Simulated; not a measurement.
Take InAs in the zinc blende structure (space group F-43m, No. 216; a = 6.109 Å) as the base.

Computed with r2SCAN, PAW, 500 eV (no spin-orbit coupling).

Before the change:

* **Width of the top valence band**: 2.80 eV
* **Band gap**: 0.08 eV

It is then changed as follows: every As is replaced by P; the structure is relaxed again.

Tabulated Pauling electronegativity and covalent radius: As 2.18, 1.19 Å; P 2.19, 1.07 Å.

Problem. What does the calculation give for the width of the top valence band after the change?

Solution. The width of the top valence band grows by 0.10 eV (2.80 eV → 2.90 eV).

Problem. What happens to the band gap?

Solution. The band gap goes up by 0.95 eV to 1.03 eV.

No phonon test of stability was made. The zero or small gap of InAs can change with the level of theory.
